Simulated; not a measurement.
Start from SnTe in the rock salt structure (space group Fm-3m, No. 225; a = 6.409 Å). Axes: x, y, z lie along the cube axes.

All numbers come from PBE/PAW, no spin-orbit coupling.

Base values:

```
Quantity   Result
--------  -------
Pressure  0.0 GPa
```

The change: biaxial strain −1.25 %, plane normal [111], relaxed out of plane (Cartesian); in-plane vectors clamped, the third vector and the atoms free.

Problem. What does the calculation give for the energy relative to the base and pressure after the change?

Solution. The energy rises by 2.1 meV/atom; the pressure (mean of the normal stresses, compression positive) goes from zero to 0.5 GPa.

Whether these cells are dynamically stable was not tested. All final runs are without spin polarisation.
